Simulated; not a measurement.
The reference is CsPbF3 in the cubic perovskite structure (space group Pm-3m, No. 221; a = 4.814 Å).

The change: hydrostatic tension (pressure −2 GPa).

Levels (PAW): PBEsol (420 eV, no SOC); PBEsol+SOC (420 eV, spin-orbit coupling included).

The geometry is relaxed with PBEsol.

| Property | Value |
|---|---|
| PBEsol lowest conduction level above the VBM at special points | R 2.83 eV; X 3.21 eV; M 3.73 eV; Γ 4.55 eV |
| PBEsol pressure | -1.99 GPa |

Question: How does going to PBEsol+SOC change the electron mass, lowest conduction level above the VBM at special points and pressure?

Answer: The electron mass is 0.36 mₑ (at R); the lowest conduction level above the VBM at special points goes from R 2.83 eV; X 3.21 eV; M 3.73 eV; Γ 4.55 eV to R 1.72 eV; X 2.97 eV; M 2.78 eV; Γ 4.56 eV; the pressure drops by 0.09 GPa to -2.08 GPa.

Single points use the geometry relaxed with PBEsol. Differences between runs with and without spin-orbit coupling are approximate. With Pb present, leaving out spin-orbit coupling can change the band edges. The levels and masses belong to the bands next to the band gap. Load acts through the strain it causes; cell and atoms are relaxed under it. Masses are band curvatures over ±0.01 Å⁻¹ around the edge. Whether these cells are dynamically stable was not tested. Many cubic perovskites are stable only at high temperature; tilts and polar distortions were not tested.
